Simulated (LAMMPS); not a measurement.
An MD run on a symmetric tilt boundary about [001] in FeAl (CsCl type), boundary plane (310).

Model: classical MD, pair style eam/fs, file AlFe_mm.eam.fs; code LAMMPS. The potential was developed for Al with a little Fe, so ordered FeAl lies outside its main domain and the values are the model's own.

Σ5, energy 1.13 J/m² at 0 K; heated in steps, 60 ps sampled at each, free outer surfaces; steps at which the grains lost their order are left out.

```csv
T (K),disordered width (Å),disordered share in the grains
775,0.9,0.00
1085,0.9,0.00
1240,1.0,0.00
1395,…,0.00
1504,…,0.00
```

Question: Fill in the missing entries.

Answer: 
- 1504, disordered width (Å): 1.2
- 1395, disordered width (Å): 1.1
